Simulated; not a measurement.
**rock-salt HfC (0 0 1) on monoclinic HfO2 (0 0 1) (film strained to the substrate, faces as cut)**

A periodic stack without vacuum, rock-salt HfC (0 0 1) on monoclinic HfO2 (0 0 1) (film strained to the substrate, faces as cut): substrate slab Hf20O44, film C20Hf20, surface cells [[-1, 1], [-1, -1]] and [[-3, -1], [-1, -2]], film strained by -0.7 and +0.2 %, faces O/O and CHf/CHf as cut (like faces can put a slab off its formula).

The start was prepared with a machine-learned potential, and the result is one local minimum, with the in-plane cell held and forces under 0.04 eV/Å; the film can end far from its bulk form.

Level of theory: PBE (plane waves to 420 eV, PAW). No spin–orbit coupling; the runs are not spin-polarised; PBE gaps are too small against experiment. Its k-point mesh 4×4×1, Fermi–Dirac width 0.05 eV.

| Property | Result |
|---|---|
| interface area | 53.8 Å² |
| period | 24.01 Å |
| gaps between the outermost planes at the two interfaces | 1.40 and 1.35 Å |
| Hf–Hf contacts across the interfaces within 1.22 times the sum of covalent radii | 22, mean 3.73 Å |
| Hf–O contacts across the interfaces within 1.22 times the sum of covalent radii | 14, mean 2.17 Å |

```yaml
crystal:
  lattice:
    - [7.33521, -0.00006, -0.07467]
    - [-0.07234, 7.33407, -0.11321]
    - [-1.19355, 2.37603, 23.99402]
  atoms:
    - { symbol: Hf, position: [0.79959, 0.31840, 0.09967] }
    - { symbol: Hf, position: [0.21032, 0.77526, 0.08603] }
    - { symbol: Hf, position: [0.73534, 0.83009, 0.10219] }
    - { symbol: Hf, position: [0.31111, 0.32461, 0.10768] }
    - { symbol: O, position: [0.70375, 0.56618, 0.11769] }
    - { symbol: O, position: [0.22187, 0.05478, 0.10928] }
    - { symbol: O, position: [0.48892, 0.87445, 0.05782] }
    - { symbol: O, position: [0.04394, 0.42998, 0.11805] }
    - { symbol: O, position: [0.83685, 0.06831, 0.14348] }
    - { symbol: O, position: [0.35021, 0.58709, 0.14773] }
    - { symbol: O, position: [0.56237, 0.27285, 0.15928] }
    - { symbol: O, position: [0.05641, 0.77075, 0.15657] }
    - { symbol: O, position: [0.55887, 0.30874, 0.04974] }
    - { symbol: O, position: [0.93507, 0.78956, 0.04927] }
    - { symbol: O, position: [0.89701, 0.24326, 0.02626] }
    - { symbol: O, position: [0.26520, 0.54168, 0.04549] }
    - { symbol: Hf, position: [0.87662, 0.32016, 0.30666] }
    - { symbol: Hf, position: [0.37342, 0.81432, 0.30608] }
    - { symbol: Hf, position: [0.64030, 0.04728, 0.21681] }
    - { symbol: Hf, position: [0.13426, 0.52677, 0.20850] }
    - { symbol: Hf, position: [0.91227, 0.84654, 0.32376] }
    - { symbol: Hf, position: [0.40562, 0.34921, 0.32413] }
    - { symbol: Hf, position: [0.59604, 0.52335, 0.19933] }
    - { symbol: Hf, position: [0.11196, 0.01131, 0.19643] }
    - { symbol: O, position: [0.86063, 0.56825, 0.33934] }
    - { symbol: O, position: [0.35625, 0.06837, 0.33815] }
    - { symbol: O, position: [0.65523, 0.80049, 0.18409] }
    - { symbol: O, position: [0.22071, 0.27131, 0.19396] }
    - { symbol: O, position: [0.64818, 0.88040, 0.29416] }
    - { symbol: O, position: [0.14263, 0.38327, 0.29287] }
    - { symbol: O, position: [0.86541, 0.47376, 0.22543] }
    - { symbol: O, position: [0.37457, 0.96322, 0.22701] }
    - { symbol: O, position: [0.96415, 0.09423, 0.36373] }
    - { symbol: O, position: [0.46455, 0.59438, 0.36523] }
    - { symbol: O, position: [0.67985, 0.29182, 0.37746] }
    - { symbol: O, position: [0.17763, 0.78661, 0.37690] }
    - { symbol: O, position: [0.60667, 0.28504, 0.26842] }
    - { symbol: O, position: [0.10573, 0.78586, 0.26592] }
    - { symbol: O, position: [0.91097, 0.07858, 0.25365] }
    - { symbol: O, position: [0.40433, 0.57587, 0.25690] }
    - { symbol: Hf, position: [0.99784, 0.33192, 0.53284] }
    - { symbol: Hf, position: [0.50031, 0.88202, 0.53069] }
    - { symbol: Hf, position: [0.76590, 0.06685, 0.43417] }
    - { symbol: Hf, position: [0.26530, 0.56698, 0.43554] }
    - { symbol: Hf, position: [0.03803, 0.85032, 0.53682] }
    - { symbol: Hf, position: [0.54939, 0.39544, 0.54375] }
    - { symbol: Hf, position: [0.73385, 0.53963, 0.41740] }
    - { symbol: Hf, position: [0.22954, 0.04259, 0.41510] }
    - { symbol: O, position: [0.98971, 0.58985, 0.56971] }
    - { symbol: O, position: [0.54319, 0.10821, 0.57295] }
    - { symbol: O, position: [0.78142, 0.81849, 0.40286] }
    - { symbol: O, position: [0.27440, 0.32117, 0.40312] }
    - { symbol: O, position: [0.76942, 0.89099, 0.51095] }
    - { symbol: O, position: [0.27479, 0.38535, 0.52429] }
    - { symbol: O, position: [0.99720, 0.51878, 0.45605] }
    - { symbol: O, position: [0.49127, 0.03145, 0.45209] }
    - { symbol: O, position: [0.02901, 0.07381, 0.58067] }
    - { symbol: O, position: [0.56728, 0.64541, 0.58022] }
    - { symbol: O, position: [0.79098, 0.33501, 0.59490] }
    - { symbol: O, position: [0.28094, 0.83701, 0.59505] }
    - { symbol: O, position: [0.73800, 0.31323, 0.48738] }
    - { symbol: O, position: [0.24305, 0.81423, 0.48452] }
    - { symbol: O, position: [0.03099, 0.10237, 0.47233] }
    - { symbol: O, position: [0.52846, 0.59181, 0.47309] }
    - { symbol: C, position: [0.91385, 0.50000, 0.76694] }
    - { symbol: C, position: [0.51697, 0.69844, 0.76576] }
    - { symbol: C, position: [0.71685, 0.09614, 0.76634] }
    - { symbol: C, position: [0.31435, 0.29790, 0.76799] }
    - { symbol: C, position: [0.11559, 0.89880, 0.76632] }
    - { symbol: C, position: [0.80239, 0.82619, 0.66764] }
    - { symbol: C, position: [0.40254, 0.02937, 0.67645] }
    - { symbol: C, position: [0.58338, 0.41606, 0.67328] }
    - { symbol: C, position: [0.19489, 0.61090, 0.67482] }
    - { symbol: C, position: [0.01019, 0.22750, 0.67575] }
    - { symbol: C, position: [0.95269, 0.46413, 0.95405] }
    - { symbol: C, position: [0.55789, 0.64653, 0.95752] }
    - { symbol: C, position: [0.74032, 0.03879, 0.95474] }
    - { symbol: C, position: [0.33855, 0.24252, 0.95806] }
    - { symbol: C, position: [0.15887, 0.85447, 0.95933] }
    - { symbol: C, position: [0.83573, 0.77267, 0.86305] }
    - { symbol: C, position: [0.43504, 0.97212, 0.86253] }
    - { symbol: C, position: [0.63144, 0.37248, 0.86259] }
    - { symbol: C, position: [0.23412, 0.57378, 0.86211] }
    - { symbol: C, position: [0.03356, 0.17267, 0.86393] }
    - { symbol: Hf, position: [0.81523, 0.79997, 0.76197] }
    - { symbol: Hf, position: [0.41829, 0.99407, 0.76774] }
    - { symbol: Hf, position: [0.61832, 0.40013, 0.76599] }
    - { symbol: Hf, position: [0.21360, 0.60201, 0.76662] }
    - { symbol: Hf, position: [0.01235, 0.19804, 0.76758] }
    - { symbol: Hf, position: [0.89695, 0.52378, 0.65352] }
    - { symbol: Hf, position: [0.48459, 0.71729, 0.66003] }
    - { symbol: Hf, position: [0.69192, 0.12923, 0.65653] }
    - { symbol: Hf, position: [0.29821, 0.32120, 0.67733] }
    - { symbol: Hf, position: [0.10735, 0.93633, 0.66248] }
    - { symbol: Hf, position: [0.85651, 0.75221, 0.96299] }
    - { symbol: Hf, position: [0.45356, 0.94081, 0.96904] }
    - { symbol: Hf, position: [0.65214, 0.34025, 0.96995] }
    - { symbol: Hf, position: [0.25689, 0.54588, 0.96285] }
    - { symbol: Hf, position: [0.04716, 0.15206, 0.96154] }
    - { symbol: Hf, position: [0.93195, 0.47551, 0.86200] }
    - { symbol: Hf, position: [0.53656, 0.67049, 0.86369] }
    - { symbol: Hf, position: [0.73240, 0.07228, 0.86304] }
    - { symbol: Hf, position: [0.33656, 0.27233, 0.86444] }
    - { symbol: Hf, position: [0.13514, 0.87266, 0.86399] }
```
